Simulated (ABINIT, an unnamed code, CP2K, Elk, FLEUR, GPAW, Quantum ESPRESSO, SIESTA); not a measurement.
Code comparison for NaF (Fm-3m, 2 atoms in the cell)

Self-consistent single point, at a second geometry (lattice scaled by 0.98). First geometry:

```
CELL_PARAMETERS angstrom
      0.00000     2.29047     2.29047
      2.29047     0.00000     2.29047
      2.29047     2.29047     0.00000
ATOMIC_POSITIONS crystal
  Na 0.00000 0.00000 0.00000
  F  0.50000 0.50000 0.50000
```

Shared settings, as the unnamed code writes them: kpoints.mp_grid.grid = 6 6 6; scf.occupations.method = fermi_dirac; scf.occupations.width = 0.02 eV. Potentials and cutoffs stand in the table.

```csv
code,model,ΔF from the first geometry (meV/atom),pressure (GPa),gap on the mesh (eV),cutoff
ABINIT,"PBE, PAW (JTH v2.0 PBE PAW)",30.8,8.02,6.839,816 eV
FLEUR,"PBE, all-electron FLAPW (FLEUR), scalar-relativistic valence",28.4,–,7.104,Kmax 4.3 1/bohr
SIESTA,"GGA PBE, numerical atomic orbitals TZP, PseudoDojo PBE standard norm-conserving potentials (rewritten from UPF to PSML)",21.0,7.27,6.743,grid 400 Ry
GPAW,"PBE, GPAW PAW datasets PBE (gpaw-data 1.0.1)",28.1,–,6.882,950 eV
Elk,"PBE, all-electron FP-LAPW, Elk's shipped species files, LAPW+lo basis",28.7,–,6.885,rgkmax 8
unnamed code,"PBE, default PAW files",27.4,7.98,6.865,default
Quantum ESPRESSO,"PBE, SSSP 1.1.2 efficiency (PBE) pseudopotentials",30.8,9.03,6.836,40 Ry
CP2K,"PBE, GPW, DZVP-MOLOPT-SR-GTH basis, GTH-PBE potentials (GTH_POTENTIALS)",22.7,7.56,7.013,grid 950 Ry
```

For ABINIT (by 1.0 GPa) the energy change implies a higher mean pressure, against the two pressures, than for the other programs: a sign of finite-basis (Pulay) stress.

A dash marks a value that a program does not give, or that is left out as unsure.

Gaps are read on the mesh.

The spread over the programs that give each value: ΔF from the first geometry within 9.8 meV/atom; pressure within 1.76 GPa; gap on the mesh within 0.361 eV.

SIESTA and CP2K use small atom-centred bases, whose incompleteness enters pressures, forces and empty levels differently from a plane-wave cutoff. FLEUR and Elk treat all electrons, but the usual bases taken here (sphere radii, linearisation, local orbitals, empty states) were not tested for convergence, so the values are no reference for the others. The unnamed code's pressure is given at a fixed set of plane waves, as the other plane-wave codes print theirs; with its correction for the finite basis it is 8.49 GPa (the shift of 0.51 GPa shows how far the cutoff is from converged). The pressure of GPAW is left out: its cutoff lies under the one at which its stress was checked. In the pressure, Quantum ESPRESSO (by 1.02) lies more than 1 GPa from the median of the plane-wave programs. In the gap, FLEUR (by 0.252) and CP2K (by 0.162) lie more than 0.12 eV from the median of the plane-wave programs.

The starting cell comes from a database of computed structures (which also holds hypothetical and non-ambient phases and stackings), without a prior relaxation at this level. Its lattice was rescaled by a random factor within 2.5 % of one. For this run, on top of that: lattice scaled by 0.98.

Keys are those of the unnamed code.
